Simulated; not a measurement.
Unnamed-code run on a single layer of Te2Mo in vacuum (P2_1/m, 6 atoms in the cell): self-consistent single point.

Method: LDA (PW92), PAW files made with PBE (plane waves; the unnamed code).

```yaml
crystal:
  lattice:
    - [6.36161, 0.00000, 0.00000]
    - [0.00000, 3.48040, 0.00000]
    - [-0.08574, 0.00000, 36.17589]
  atoms:
    - { symbol: Te, position: [0.07915, 0.75000, 0.44347] }
    - { symbol: Te, position: [0.92085, 0.25000, 0.55653] }
    - { symbol: Te, position: [0.57075, 0.25000, 0.45930] }
    - { symbol: Te, position: [0.42925, 0.75000, 0.54070] }
    - { symbol: Mo, position: [0.81865, 0.75000, 0.50253] }
    - { symbol: Mo, position: [0.18135, 0.25000, 0.49747] }
```

Reference input (self-consistent single point, DFT, LDA (PW92), plane waves, PAW files made with PBE): basis.ecutwfc = 420 eV; kpoints.mp_grid.grid = 4 8 1; hamiltonian.xc = lda; hamiltonian.pseudopotentials = {kind: paw} (the program's default PAW files); scf.occupations.method = fermi_dirac; scf.occupations.width = 0.1 eV. This run's input differs from it in these lines:

Unnamed-code input:
```diff
@@ -21,3 +21,3 @@
 scf:
-  occupations: { method: fermi_dirac, width: 0.1 }
+  occupations: { method: gaussian, width: 0.2 }
 output:
```

Output, abridged:

```
SCF iter   1: F=—  HF=-36997.700357 eV  |F-HF|=—  |Δ(HF+E_count)|=         —  Δρ=2.23e-2  dr2=5.04e0  ethr=3.10e-3  ⟨swp⟩=12.7  Hψ=4176  notcnv=0
all-band conjugate gradients solve this SCF's bands
preconditioner: auto → LDOS
SCF iter   2: F=—  HF=-36998.290133 eV  |F-HF|=—  |Δ(HF+E_count)|=   5.90e-1  Δρ=2.88e-2  dr2=1.12e1  ethr=3.10e-3  ⟨swp⟩=3.5  Hψ=2085  notcnv=0  defer=36
   [... lines left out ...]
SCF iter   7: F=—  HF=-36996.082066 eV  |F-HF|=—  |Δ(HF+E_count)|=   6.84e-5  Δρ=3.64e-5  dr2=2.76e-5  ethr=7.73e-7  ⟨swp⟩=2.0  Hψ=1040  notcnv=0  defer=33
SCF iter   8: F=—  HF=-36996.082256 eV  |F-HF|=—  |Δ(HF+E_count)|=   1.89e-4  Δρ=7.18e-6  dr2=7.57e-7  ethr=3.00e-8  ⟨swp⟩=2.1  Hψ=1181  notcnv=0  defer=33
SCF iter   9: F=—  HF=-36996.082256 eV  |F-HF|=—  |Δ(HF+E_count)|=   2.36e-8  Δρ=2.28e-6  dr2=1.16e-7  ethr=1.09e-10  ⟨swp⟩=18.9  Hψ=4820  notcnv=0
SCF iter  10: F=-36996.082256 eV  HF=-36996.082256 eV  |F-HF|=6.29e-9  |Δ(HF+E_count)|=   1.45e-8  Δρ=7.73e-7  dr2=1.05e-8  ethr=1.09e-10  ⟨swp⟩=5.6  Hψ=2835  notcnv=0
SCF 1 converged in 10 iterations: F = -36996.082256 eV  dr2 = 1.05e-8
Free energy (F): -36996.082256 eV
Internal energy: -36996.058045 eV  (E = F + TS)
E sigma→0 (E₀):  -36996.070151 eV
Entropy (-TS):   -0.024211 eV (-4.035 meV/atom)
Fermi energy:    -1.666245 eV
--- Forces (eV/Å), atoms counted from 1 ---
  atom   1  Te     0.00132929    -0.00000000     0.48139417
  atom   2  Te    -0.00132929     0.00000000    -0.48139417
  atom   3  Te    -0.01031091    -0.00000000     0.39649315
  atom   4  Te     0.01031091     0.00000000    -0.39649315
  atom   5  Mo     0.06894948    -0.00000000     0.02984647
  atom   6  Mo    -0.06894948     0.00000000    -0.02984647
--- Stress (GPa, compression-positive) ---
       -0.976354      -0.000000       0.007530
       -0.000000      -1.058921       0.000000
        0.007530       0.000000      -0.626762
  P = ⅓ Tr σ = -0.8873 GPa (-8.873 kbar)
  The stress holds the Pulay correction. Without it, at fixed plane waves, as pw.x and ABINIT print it: P = -0.8955 GPa
```

The run converged in 10 iterations. Against the reference run the free energy rises by 1.6 meV/atom, the pressure stays at -0.89 GPa and the largest force hardly changes (0.480 to 0.481 eV/Å).

The starting cell comes from a database of computed structures (which also holds hypothetical and non-ambient phases and stackings), without a prior relaxation at this level. Spin-orbit coupling is off. Spin polarisation is off. The unnamed code's pressure includes its estimate of the finite-basis (Pulay) stress. Stress and pressure are averaged over the whole cell, vacuum included, so they scale with the chosen cell height and aren't those of a bulk crystal.
